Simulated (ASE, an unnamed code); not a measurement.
A thermal frame of FeAl (CsCl type), cell Al27Fe27, with the crystal as the starting point [in the CHGNet run: it stayed crystalline; mean temperature 785 K (target 790 K); density 5.57 g/cm³], from MD with the machine-learned potential CHGNet 0.3.0 in ASE at 790 K. All values below come from PBE (plane waves, PAW; the unnamed code).

```json
{
  "plane_wave_cutoff": "420 eV",
  "k-points": "one point, (1/4, 1/4, 1/4)",
  "Fermi-Dirac width": "0.086 eV",
  "spin": "not polarised; no spin-orbit coupling"
}
```

A check of the k-sampling: on the last frame of the same run a denser mesh moved the PBE forces by 0.044 eV/Å rms, the static pressure by -0.16 GPa and the free energy by -5 meV/atom. CHGNet's forces on these frames are only 0.84 times the DFT ones, so the atoms are displaced more than DFT's own dynamics would at this temperature.

```yaml
crystal:
  lattice:
    - [8.73798, 0.00000, 0.00000]
    - [0.00000, 8.73798, 0.00000]
    - [0.00000, 0.00000, 8.73798]
  atoms:
    - { symbol: Al, position: [0.20738, 0.11813, 0.20009] }
    - { symbol: Fe, position: [0.99630, 0.96820, 0.03371] }
    - { symbol: Al, position: [0.18836, 0.12524, 0.51392] }
    - { symbol: Fe, position: [0.99992, 0.92787, 0.36957] }
    - { symbol: Al, position: [0.17337, 0.11868, 0.87270] }
    - { symbol: Fe, position: [0.02095, 0.97453, 0.66930] }
    - { symbol: Al, position: [0.15486, 0.45836, 0.20363] }
    - { symbol: Fe, position: [0.01769, 0.28690, 0.02890] }
    - { symbol: Al, position: [0.16812, 0.46701, 0.53227] }
    - { symbol: Fe, position: [0.00433, 0.27939, 0.37047] }
    - { symbol: Al, position: [0.19639, 0.44016, 0.87824] }
    - { symbol: Fe, position: [0.99738, 0.28780, 0.71243] }
    - { symbol: Al, position: [0.20038, 0.80347, 0.21892] }
    - { symbol: Fe, position: [0.99564, 0.60229, 0.99410] }
    - { symbol: Al, position: [0.16945, 0.76053, 0.54102] }
    - { symbol: Fe, position: [0.99648, 0.62740, 0.35030] }
    - { symbol: Al, position: [0.17035, 0.79505, 0.88760] }
    - { symbol: Fe, position: [0.01693, 0.63432, 0.71860] }
    - { symbol: Al, position: [0.51837, 0.11888, 0.23375] }
    - { symbol: Fe, position: [0.33737, 0.96197, 0.01900] }
    - { symbol: Al, position: [0.50670, 0.15274, 0.53623] }
    - { symbol: Fe, position: [0.35846, 0.96225, 0.38295] }
    - { symbol: Al, position: [0.50270, 0.13230, 0.84814] }
    - { symbol: Fe, position: [0.34565, 0.95667, 0.69902] }
    - { symbol: Al, position: [0.52089, 0.44434, 0.20337] }
    - { symbol: Fe, position: [0.35160, 0.28396, 0.05967] }
    - { symbol: Al, position: [0.51577, 0.46892, 0.52277] }
    - { symbol: Fe, position: [0.33987, 0.31468, 0.36711] }
    - { symbol: Al, position: [0.49967, 0.47126, 0.86909] }
    - { symbol: Fe, position: [0.34473, 0.30033, 0.68963] }
    - { symbol: Al, position: [0.51484, 0.81504, 0.18447] }
    - { symbol: Fe, position: [0.34670, 0.60869, 0.03331] }
    - { symbol: Al, position: [0.52397, 0.78220, 0.51919] }
    - { symbol: Fe, position: [0.36482, 0.62738, 0.36299] }
    - { symbol: Al, position: [0.51807, 0.78209, 0.86458] }
    - { symbol: Fe, position: [0.33516, 0.64152, 0.70695] }
    - { symbol: Al, position: [0.84184, 0.13523, 0.19947] }
    - { symbol: Fe, position: [0.65522, 0.96973, 0.02287] }
    - { symbol: Al, position: [0.83010, 0.13002, 0.53131] }
    - { symbol: Fe, position: [0.68802, 0.96068, 0.36165] }
    - { symbol: Al, position: [0.85188, 0.12954, 0.85415] }
    - { symbol: Fe, position: [0.64404, 0.97194, 0.69589] }
    - { symbol: Al, position: [0.83998, 0.45287, 0.18103] }
    - { symbol: Fe, position: [0.66150, 0.26910, 0.01145] }
    - { symbol: Al, position: [0.82919, 0.46428, 0.52651] }
    - { symbol: Fe, position: [0.68207, 0.27708, 0.38117] }
    - { symbol: Al, position: [0.82043, 0.45043, 0.87952] }
    - { symbol: Fe, position: [0.68756, 0.31711, 0.70259] }
    - { symbol: Al, position: [0.83871, 0.79567, 0.17167] }
    - { symbol: Fe, position: [0.67001, 0.62433, 0.03179] }
    - { symbol: Al, position: [0.84648, 0.78346, 0.55523] }
    - { symbol: Fe, position: [0.67931, 0.63807, 0.35301] }
    - { symbol: Al, position: [0.85875, 0.80343, 0.85994] }
    - { symbol: Fe, position: [0.68279, 0.63236, 0.70556] }
```

Q: Give the forces on atoms 4, 10, 13, 14, 15, 22, 25, 28, 29, 32, 35, 37, 38, 41, 42, 45 (eV/Å), the static pressure (no kinetic part).

A: 
```
atom              Fx Fy Fz
----  --------------------
Fe4     0.105 1.204 -0.146
Fe10    0.256 1.015 -0.359
Al13  -0.792 -0.667 -1.111
Fe14     1.035 0.983 1.521
Al15    0.549 2.149 -1.281
Fe22  -0.367 -0.916 -0.051
Al25    0.386 0.714 -0.225
Fe28    0.164 -1.023 0.016
Al29   0.715 -1.143 -0.732
Fe32    -0.447 1.495 1.178
Al35    -0.698 0.709 0.196
Al37   0.122 -0.645 -0.350
Fe38    1.670 0.714 -0.442
Al41   -1.143 -1.115 0.557
Fe42   1.719 -1.342 -0.402
Al45    1.404 0.269 -0.089
```
- static pressure (no kinetic part): -2.78 GPa
